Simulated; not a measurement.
Starting structure for a constructed model of the (100) surface of fcc Rh, a pseudomorphic layer of Ag in the host's stacking (bottom of the slab: a bare face, its two planes held).

```
CELL_PARAMETERS angstrom
      2.70822     0.00000     0.00000
      0.00000     2.70822     0.00000
      0.00000     0.00000    28.00000
ATOMIC_POSITIONS crystal
  Rh 0.50000 0.50000 0.28801
  Rh 0.00000 0.00000 0.35641
  Rh 0.50000 0.50000 0.42480
  Rh 0.00000 0.00000 0.49319
  Rh 0.50000 0.50000 0.56158
  Rh 0.00000 0.00000 0.62998
  Ag 0.50000 0.50000 0.71199
```

The numbers are results of PBE (plane waves to 420 eV, PAW), not measurements.

Slab: 7 atoms, 11.9 Å thick at the start; k 14x14x1, smearing 0.1 eV, dipole-corrected; 2 atoms held, the rest relaxed; symmetry of the start imposed; no spin, no spin-orbit, no U. Held atoms (counted from 1): 1, 2.

Problem. Which atoms move most when this structure relaxes, how far, and what energy is gained?

Solution. the energy falls by 0.053 eV. It is one candidate, not shown to be the stable structure of the face. Moves over a fifth of the largest (Å, atoms counted from 1):

```tsv
atom	Δx	Δy	Δz
Ag7	0.00	0.00	-0.19
Rh6	0.00	0.00	-0.05
```

Path of the relaxation:

```
step  E − E_final (eV)  largest force component (eV/Å)
----  ----------------  ------------------------------
1                0.053                           0.472
2                0.017                           0.371
3                0.000                           0.046
4                0.000                           0.013
```
